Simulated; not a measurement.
Consider a periodic stack without vacuum, fcc Al (1 1 1) on zinc-blende InAs (1 1 0) (film strained to the substrate, started from cuts of the bulks and a machine-learned relaxation): substrate slab As18In18, film Al44, surface cells [[1, -1], [0, 3]] and [[1, -3], [3, 2]], film strained by -1.1 and +5.5 %, outermost planes AsIn/AsIn and Al/Al as cut, which need not be the usual terminations and can put a slab off its formula. Its start:

```xyz
80
Lattice="7.5759 0.0000 -0.0059 -7.5759 10.7139 -0.0047 -4.6477 4.7390 22.7594" Properties=species:S:1:pos:R:3 pbc="T T T"
As    -1.6087     5.7589     1.1559
As    -4.3631     9.2144     0.6358
As    -0.2306     1.6993     0.7040
As     2.0788     5.4501     3.1864
As    -0.1030     9.2033     3.5518
As     4.5603     1.8526     3.3000
As     0.9744     2.0372     5.6851
As    -1.6920     5.4381     5.4431
As    -4.0594     9.0413     5.5372
As     4.7902     1.9726     7.7367
As     2.1738     5.5395     7.7537
As    -0.2822     9.0694     7.7516
As    -4.0271     9.0698     9.9871
As    -6.5741    12.6303    10.0540
As    -1.7438     5.3827    10.1098
As    -0.7521     9.1763    12.4880
As    -3.5162    12.2128    12.7630
As     1.0817     5.2751    12.7498
In    -0.4540     1.1529     3.6396
In    -2.9720     4.5344     3.1932
In    -5.2227     8.1138     3.2951
In     0.6039     4.2067     1.3669
In    -1.2654     8.4779     1.2943
In     2.7860     1.2237     1.3974
In    -5.3083     8.2276     7.7836
In    -7.8373    11.7657     7.8537
In    -2.8477     4.6846     7.7549
In    -4.1152    11.7292     5.5971
In     0.8922     4.7288     5.5118
In    -1.5505     8.1008     5.5555
In    -3.5801     5.1941    12.1060
In    -5.6435     8.5164    12.0557
In    -8.2708    12.0000    12.0259
In    -1.5369     8.0225     9.8416
In    -4.0286    11.7467     9.8721
In     0.8270     4.5859     9.8498
Al     1.9035     3.9532    14.7308
Al    -0.8821     4.9289    14.3873
Al    -3.5773     6.0533    14.8084
Al     1.2458     6.9004    14.6955
Al    -1.6143     7.9230    14.5286
Al    -4.3485     8.8063    14.6275
Al    -7.1213    10.0213    14.5863
Al    -2.4073    10.8430    14.6337
Al    -5.1669    11.9106    14.6449
Al    -7.8014    12.8126    14.7324
Al    -2.9812     3.2075    14.5830
Al    -3.4496    12.2653    16.8495
Al    -6.2355    13.0823    17.0577
Al    -1.3328     3.3996    16.9019
Al    -4.0523     4.3787    16.9942
Al     0.7818     5.2520    16.9005
Al    -1.8298     6.1837    16.8833
Al    -4.8660     7.3196    17.0164
Al     0.0029     8.3425    16.7839
Al    -2.7046     9.1250    16.8722
Al    -5.4317    10.1808    16.8677
Al    -8.3337    11.1886    16.9333
Al    -1.1483     9.5368    19.2016
Al    -3.8090    10.6230    19.0670
Al    -6.6004    11.3897    19.2692
Al    -9.3222    12.4767    19.2363
Al    -4.5646    13.4092    19.2076
Al    -7.2989    14.5066    19.2669
Al    -2.4249     4.5736    19.2693
Al    -5.2187     5.6601    19.2369
Al    -0.3381     6.6648    19.1724
Al    -3.0250     7.4439    19.0755
Al    -6.0036     8.6547    19.1992
Al     1.1787     7.0564    21.5321
Al    -1.4885     7.9419    21.5217
Al    -4.1445     8.8946    21.1568
Al    -7.1347     9.8570    21.6513
Al    -2.2082    10.8220    21.4892
Al    -4.9480    11.7107    21.5471
Al    -7.7096    12.8737    21.4623
Al   -10.6158    13.7045    21.5187
Al    -5.6084    14.7993    21.5158
Al    -0.8316     5.0645    21.5415
Al    -3.4948     6.0481    21.3912
```

The start was prepared with a machine-learned potential, and the result is one local minimum, with the in-plane cell held and forces under 0.04 eV/Å; the film can end far from its bulk form.

These are PBE (plane waves to 420 eV, PAW) values and carry that method's errors. Spin–orbit coupling is left out; the runs are not spin-polarised; PBE gaps are too small against experiment. Its k-point mesh 4×3×1, Fermi–Dirac width 0.05 eV.

**Question.** Predict the relaxed interface.

**Answer.** 
```
Item                                                                                       Result
--------------------------------------------------------------------------------  ---------------
period                                                                                    22.92 Å
gaps between the outermost planes at the two interfaces                           2.06 and 1.97 Å
Al–In contacts across the interfaces within 1.22 times the sum of covalent radii  15, mean 3.01 Å
Al–As contacts across the interfaces within 1.22 times the sum of covalent radii  12, mean 2.74 Å
```
